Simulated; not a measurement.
Start from BAs in the zinc blende structure (space group F-43m, No. 216; a = 4.768 Å). Axes: x, y, z lie along the cube axes.

Now apply this change: the cell is compressed by 2.53 % along x with no lateral relaxation; the atoms relax in the strained cell.

Levels (PAW): PBEsol (420 eV, spin-orbit coupling left out); r2SCAN (500 eV, no SOC); HSE06 (420 eV, no SOC).

At the geometry relaxed with PBEsol, these levels gave the following band gaps, in shuffled order: (a) 0.67 eV, (b) 1.39 eV, (c) 0.93 eV.

Question: Match each gap to its level.

Answer: (a) PBEsol; (b) HSE06; (c) r2SCAN.

Single points use the geometry relaxed with PBEsol. HSE06 gaps are upper bounds (no full band path). No phonon test of stability was made.
